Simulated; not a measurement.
We consider Mn3SbN (Pm-3m, No. 221; start mp-1206805), described by PBEsol (plane waves, PAW).

Numerical settings: plane-wave cutoff 520 eV, 14×14×14 k mesh, Fermi–Dirac smearing 0.05 eV, collinear spins started ferromagnetic and ended ferrimagnetic (one Mn of three reversed), scalar-relativistic PAW data made under PBE.

Cell (relaxed with PBEsol):

```cif
data_Mn3NSb
_chemical_formula_sum 'Mn3 Sb1 N1'
_space_group_name_H-M_alt 'P 1'
_space_group_IT_number 1
_cell_length_a 3.80551
_cell_length_b 3.80551
_cell_length_c 3.80551
_cell_angle_alpha 90.000
_cell_angle_beta 90.000
_cell_angle_gamma 90.000
loop_
_space_group_symop_operation_xyz
  'x, y, z'
loop_
_atom_site_label
_atom_site_type_symbol
_atom_site_fract_x
_atom_site_fract_y
_atom_site_fract_z
_atom_site_occupancy
Mn1 Mn 0.00000 0.50000 0.00000 1
Mn2 Mn 0.50000 0.00000 0.00000 1
Mn3 Mn 0.00000 0.00000 0.50000 1
Sb1 Sb 0.50000 0.50000 0.50000 1
N1 N 0.00000 0.00000 0.00000 1
```

**Question.** What does this level give for the magnetic moment (largest site, within a sphere)?

**Answer.** 
magnetic moment (largest site, within a sphere): 1.13 μB

The run finds no gap.

Note: the run left its ferromagnetic start and ended with two Mn at 0.85 μB and one at −1.13 μB. This order wasn't checked against others or taken from measurement, so it may not be the ground state. The cell isn't relaxed for this order (pressure 4.4 GPa).

Moments are spin moments.

Spin–orbit coupling is not included.

Computed values are for the static lattice.

A start named mp-… is a Materials Project structure, which can be a computed phase never made.

The program is an electronic-structure code.
